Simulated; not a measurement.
Se under a change: Se → Te

The parent structure is Se (space group P3_121, No. 152; a = 4.529 Å, c = 5.042 Å; made of chains).

Modification: Te takes the place of Se on all its sites; the structure is relaxed again.

Calculations: PBE (PAW, no SOC), earlier PAW set. Γ-centred 9×9×6 mesh, Fermi–Dirac width 0.05 eV, for the changed cell.

```json
[
 {"quantity": "volume per atom", "base": "29.86 Å³", "changed": "35.14 Å³", "shift": "+5.28 Å³"},
 {"quantity": "density", "base": "4.39 g/cm³", "changed": "6.03 g/cm³", "shift": "+1.64 g/cm³"},
 {"quantity": "lattice parameter a", "base": "4.529 Å", "changed": "4.521 Å", "shift": "-0.008 Å"},
 {"quantity": "c/a ratio", "base": "1.113", "changed": "1.317", "shift": "+0.204"},
 {"quantity": "space group", "base": "P3_121 (No. 152)", "changed": "P3_121 (No. 152)", "shift": "–"},
 {"quantity": "band gap", "base": "1.04 eV", "changed": "0.23 eV", "shift": "-0.804 eV"},
 {"quantity": "gap character", "base": "indirect, L → H", "changed": "indirect, L–H (80 % along) → H", "shift": "–"},
 {"quantity": "smallest direct gap", "base": "1.23 eV", "changed": "0.24 eV", "shift": "-0.99 eV"},
 {"quantity": "width of the top valence band", "base": "1.28 eV", "changed": "2.52 eV", "shift": "+1.24 eV"},
 {"quantity": "electron mass (principal values)", "base": "0.16, 0.37, 0.37 mₑ (at H)", "changed": "0.046, 0.046, 0.065 mₑ (at H)", "shift": "–"}
]
```

Final structure:

```xyz
3
Lattice="4.5214 0.0000 0.0000 -2.2607 3.9156 0.0000 0.0000 0.0000 5.9547" Properties=species:S:1:pos:R:3 pbc="T T T"
Te     1.2122     0.0000     1.9849
Te    -0.6061     1.0498     3.9698
Te     1.6546     2.8658     0.0000
```

With Te present, leaving out spin-orbit coupling can change the band edges. Masses are band curvatures over ±0.01 Å⁻¹ around the edge. Whether these cells are dynamically stable was not tested. No dispersion term is included, though the crystal is made of layers, chains or molecules, so its spacings can come out too wide. The zero or small gap of Te can change with the level of theory.
